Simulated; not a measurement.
A 97-atom cell of Ni interstitial in MnP-type NiSi, charge 0, off equilibrium (a step of a relaxation). The numbers are results of PBE, PAW (plane waves to 420 eV), not measurements. 4×4×4 shifted k-points, no spin polarisation. The relaxation began from host sites. No random moves were made, so the site's symmetry is held. Other starts of this defect can end lower.

```
97
Lattice="10.350 0.000 0.000 0.000 10.090 0.000 0.000 0.000 11.237" Properties=species:S:1:pos:R:3 pbc="T T T"
Ni     0.002     0.841     0.962
Ni     2.520     2.511     3.848
Ni     2.713     0.841     1.648
Ni     5.120     2.500     4.570
Si     0.959     0.841     2.942
Si     1.678     2.550     0.450
Si     3.470     0.841     5.167
Si     4.259     2.517     2.349
Ni    -0.005     0.841     7.116
Ni     2.547     2.551     9.475
Ni     2.567     0.841     7.373
Ni     5.127     2.521    10.171
Si     0.969     0.841     9.110
Si     1.585     2.645     6.136
Si     3.534     0.841    10.707
Si     4.230     2.513     7.948
Ni     0.040     4.239     1.021
Ni     2.591     5.886     3.859
Ni     2.671     4.215     1.726
Ni     5.115     5.886     4.558
Si     0.968     4.325     3.172
Si     1.674     5.886     0.446
Si     3.508     4.182     5.149
Si     4.284     5.886     2.335
Ni     0.006     4.278     6.708
Ni     2.554     5.886     9.477
Ni     2.639     4.225     7.386
Ni     5.127     5.886    10.175
Si     0.921     4.229     8.907
Si     1.673     5.886     6.077
Si     3.533     4.210    10.754
Si     4.258     5.886     7.945
Ni     0.040     7.532     1.021
Ni     2.520     9.261     3.848
Ni     2.671     7.557     1.726
Ni     5.120     9.272     4.570
Si     0.968     7.447     3.172
Si     1.678     9.222     0.450
Si     3.508     7.590     5.149
Si     4.259     9.255     2.349
Ni     0.006     7.494     6.708
Ni     2.547     9.221     9.475
Ni     2.639     7.547     7.386
Ni     5.127     9.251    10.171
Si     0.921     7.543     8.907
Si     1.585     9.126     6.136
Si     3.533     7.561    10.754
Si     4.230     9.259     7.948
Ni     5.225     0.841     1.052
Ni     7.733     2.497     3.875
Ni     7.806     0.841     1.740
Ni    10.256     2.897     4.455
Si     6.115     0.841     3.274
Si     6.822     2.518     0.474
Si     8.813     0.841     5.200
Si     9.410     2.553     2.284
Ni     5.196     0.841     6.672
Ni     7.680     2.547     9.501
Ni     7.816     0.841     7.390
Ni    10.288     2.583    10.236
Si     6.093     0.841     8.890
Si     6.855     2.494     6.081
Si     8.644     0.841    10.725
Si     9.396     2.613     8.044
Ni     5.219     4.195     1.059
Ni     7.674     5.886     3.854
Ni     7.780     4.199     1.752
Ni    10.299     5.886     4.553
Si     6.094     4.184     3.295
Si     6.812     5.886     0.482
Si     8.616     4.256     5.171
Si     9.381     5.886     2.317
Ni     5.214     4.186     6.669
Ni     7.680     5.886     9.497
Ni     7.770     4.205     7.377
Ni    10.296     5.886    10.189
Si     6.072     4.204     8.893
Si     6.797     5.886     6.094
Si     8.658     4.227    10.780
Si     9.382     5.886     8.011
Ni     5.219     7.577     1.059
Ni     7.733     9.275     3.875
Ni     7.780     7.573     1.752
Ni    10.256     8.874     4.455
Si     6.094     7.588     3.295
Si     6.822     9.254     0.474
Si     8.616     7.516     5.171
Si     9.410     9.219     2.284
Ni     5.214     7.586     6.669
Ni     7.680     9.225     9.501
Ni     7.770     7.567     7.377
Ni    10.288     9.189    10.236
Si     6.072     7.568     8.893
Si     6.855     9.278     6.081
Si     8.658     7.545    10.780
Si     9.396     9.159     8.044
Ni     0.871     0.841     5.034
```

Question: Which atoms (counted from 1) feel the largest forces, and how much energy is released by the end of this relaxation?

Answer: 
| atom | Fx | Fy | Fz | size (eV/Å) |
|---|---|---|---|---|
| Ni97 | 1.61 | 0.00 | 0.17 | 1.62 |
| Ni9 | -0.25 | 0.00 | -0.64 | 0.69 |
| Ni84 | -0.15 | 0.46 | 0.14 | 0.50 |
| Ni52 | -0.15 | -0.46 | 0.14 | 0.50 |
| Si5 | -0.38 | 0.00 | 0.31 | 0.49 |
| Si55 | 0.33 | 0.00 | -0.08 | 0.34 |
Relaxation lowers the energy by 1.24 eV.
